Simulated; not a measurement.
**PBE against PBEsol: Pb, uniaxial strain ε_zz = −4.20 %**

The reference is Pb in the fcc (Cu type) structure (space group Fm-3m, No. 225; a = 5.040 Å; relaxed with 0.1 eV smearing). Axes: x, y, z lie along the cube axes.

(Cell as relaxed with PBE.)

Levels (PAW): PBE (420 eV, no spin-orbit coupling); PBEsol (420 eV, no SOC).

Each level relaxes its own structure.

```json
[
 {"base": "volume per atom", "PBE": "32.01 Å³", "PBEsol": "30.03 Å³"},
 {"base": "lattice parameter a", "PBE": "5.040 Å", "PBEsol": "4.934 Å"},
 {"base": "band gap", "PBE": "zero", "PBEsol": "zero"}
]
```

Perturbation: uniaxial strain ε_zz = −4.20 %, all other strain components held at zero, atoms relaxed at fixed cell.

```tsv
quantity	PBE	PBEsol
stress (xx, yy, zz, yz, xz, xy; compression positive)	(1.7, 1.7, 2.2, 0.0, 0.0, 0.0) GPa	(2.1, 2.1, 2.7, 0.0, 0.0, 0.0) GPa
energy relative to the base (free energy F)	+9.1 meV/atom	+10 meV/atom
```

PBE's energy relative to the base lies 1.0 meV/atom below PBEsol's. Neither level is exact; PBEsol is the comparison here, not a measurement.

No phonon test of stability was made.
